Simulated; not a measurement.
A calculation on CdS (Fm-3m, No. 225, 2 atoms in the cell; start mp-370; high-pressure phase) returned lattice constant a 5.495 Å, cohesive energy 2.43 eV/atom.

Question: Which level of theory produced these numbers?
(A) r²SCAN+rVV10
(B) r²SCAN
(C) PBE
(D) LDA

Answer: C, PBE

The others give: r²SCAN+rVV10 5.428 Å, 2.95 eV/atom; r²SCAN 5.454 Å, 2.74 eV/atom; LDA 5.339 Å, 3.25 eV/atom.

Unless a cell is named, each level is at its own relaxed cell (LDA 19.03, PBE 20.74, r²SCAN 20.28, r²SCAN+rVV10 20.00 Å³/atom).

Caveats: the relaxation could not lower the start's symmetry, so the cell can be a saddle point above a distorted one (r²SCAN+rVV10, r²SCAN, LDA, PBE). The program's density-functional and Hartree–Fock values are scalar-relativistic unless marked +SOC, with PAW data made under PBE.

A start named mp-… is a Materials Project structure, which need not be a measured phase.
